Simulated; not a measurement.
ZrS₃ (P2₁/m, No. 11, 8 atoms in the cell; start mp-9921)

Calculation: PBEsol (PAW).

Run with plane-wave cutoff 520 eV, 8×10×4 k mesh (along the axes of the cell as run), Fermi–Dirac smearing 0.01 eV, scalar-relativistic PAW data made under PBE.

Cell (relaxed at this level):

```cif
data_S6Zr2
_chemical_formula_sum 'Zr2 S6'
_space_group_name_H-M_alt 'P 1'
_space_group_IT_number 1
_cell_length_a 5.07967
_cell_length_b 3.60119
_cell_length_c 9.09031
_cell_angle_alpha 90.000
_cell_angle_beta 97.094
_cell_angle_gamma 90.000
loop_
_space_group_symop_operation_xyz
  'x, y, z'
loop_
_atom_site_label
_atom_site_type_symbol
_atom_site_fract_x
_atom_site_fract_y
_atom_site_fract_z
_atom_site_occupancy
Zr1 Zr 0.28368 0.75000 0.65248 1
Zr2 Zr 0.71632 0.25000 0.34752 1
S1 S 0.88260 0.75000 0.17521 1
S2 S 0.11740 0.25000 0.82479 1
S3 S 0.23791 0.25000 0.44545 1
S4 S 0.76209 0.75000 0.55455 1
S5 S 0.52672 0.25000 0.82462 1
S6 S 0.47328 0.75000 0.17538 1
```

For ZrS₃ (P2₁/m, No. 11, 8 atoms in the cell; start mp-9921), the band gap is 0.94 eV (on the SCF k mesh) and the Γ–Γ gap comes out as 1.13 eV.

Note: the relaxation could not lower the start's symmetry, so the cell can be a saddle point above a distorted one; the cell has widely spaced layers and the level no dispersion term, so their spacing and the moduli can rest on weak binding.

Spin–orbit coupling is not included.

Computing time: about 6 core-minutes (a rough figure).

A start named mp-… is a Materials Project structure, which need not be a measured phase.
